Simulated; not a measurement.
Functionals compared on NH2 on the 1x1 (111) surface of fcc Ir, one in a 2x2 cell, started at the site 'hollow Ir-Ir-Ir over Ir at depth 4.4 Å', in the program (plane waves, PAW). The structure was relaxed with PBE; the other rows are single points on it, each with its references at the same level. Cutoff 420 eV.

Slab: 19 atoms, 6.6 Å thick at the start under the adsorbate (thin: gaps and levels are the slab's own); k 6x6x1, smearing 0.1 eV, dipole-corrected; 8 atoms held, the rest relaxed; symmetry of the start imposed; no spin, no spin-orbit, no U, no dispersion correction. At the end it has moved 0.52 Å sideways off the hollow and is bonded mainly to one Ir atom (N–Ir 2.02 Å, the next two at 2.64 Å). In PBE this state lies 0.03 eV over the lowest of the starts that converged ('hollow Ir-Ir-Ir over Ir at depth 2.2 Å'). These notes are the PBE run's. Adsorption energies are against NH3(g) − ½ H2(g). A negative adsorption energy means that the adsorbate is more stable on the surface than in its reference.

| functional | adsorption energy (eV) | work function of the top face (eV) | change of the work function (eV) | rough cost of the single point |
|---|---|---|---|---|
| PBE | 0.58 | 3.57 | -1.92 | – |
| RPBE | … | … | … | around 110 core-seconds (rough) |

Task: Some entries are withheld; supply them.

Result: 
- RPBE, adsorption energy (eV): 0.82
- RPBE, work function of the top face (eV): 3.46
- RPBE, change of the work function (eV): -1.87

The program is a first-principles code.
